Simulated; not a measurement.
A geometry from early in the relaxation of K on the 1x1 (110) surface of zinc-blende InP (cut with top plane In + P), one in a 1x1 cell, started at the site 'hollow In-In-P-P'.

Host crystal: zinc-blende InP, with a band gap (PBE, scalar-relativistic without spin-orbit coupling).

```xyz
11
Lattice="4.2144 0.0000 0.0000 0.0000 5.9600 0.0000 0.0000 0.0000 27.5000" Properties=species:S:1:pos:R:3 pbc="T T T"
In     2.1072     3.2797     9.9715
P      0.0000     4.5328     9.3145
In     0.0000    -0.1359    11.5677
P      2.1072     1.3599    11.6470
In     2.1072     2.8716    13.7501
P      0.0000     4.3858    13.7499
In     0.0000    -0.1360    15.9322
P      2.1072     1.3598    15.8531
In     2.1072     3.2796    17.5286
P      0.0000     4.5328    18.1854
K      4.2144     1.3979    19.6654
```

Model: 11-atom slab, 8.9 Å thick at the start under the adsorbate (thin: gaps and levels are the slab's own), 6x4x1 mesh, Fermi-Dirac 0.01 eV, dipole correction, one frame; start symmetry kept, larger cells not searched; spin-polarised, no spin-orbit, no U, no dispersion correction.

Q: Which of the free atoms feel forces over three tenths of the largest in PBE, and what are they? Held atoms (counted from 1): 1, 2, 3, 4.

A: 

```csv
atom,Fx (eV/Å),Fy,Fz
In9,0.00,-0.28,0.37
P8,0.00,0.26,-0.13
In7,0.00,-0.04,-0.19
P10,0.00,0.12,-0.15
P6,0.00,0.01,0.16
```
